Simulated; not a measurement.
## GaSe (P-6m2, No. 187): smallest direct gap on the k points sampled by level of theory

No measured value is used here.

| level (code) | value (eV) | cell (Å³/atom) |
|---|---|---|
| LDA | 0.79 | 23.35 |
| PBEsol | 1.03 | 24.83 |
| r²SCAN | 1.59 | 25.68 |
| r²SCAN+rVV10 | … | 24.53 |
| HSE06 | 2.31 | 27.54 |

Task: Complete the blanks.

Result: 
- r²SCAN+rVV10, value (eV): 1.43

Computed values are for a static lattice. Levels without +SOC have no spin–orbit coupling; where heavier elements are present it shifts gaps, mostly down, and can invert bands.  LDA: LDA has no dispersion term either, though it tends to give short spacings of layers, chains or molecules. PBEsol, r²SCAN, HSE06: the cell comes from a level without a dispersion term, which matters for the spacing of layers, chains or molecules. r²SCAN and, still more, HSE06: for a layered or molecular solid the relaxed cell lies over 5 % above the published volume, where the minimum can be shallow. Each level is taken at its own relaxed cell. Cutoffs and k meshes differ between the levels. The program's density-functional and Hartree–Fock values are scalar-relativistic unless marked +SOC, with PAW data made under PBE.
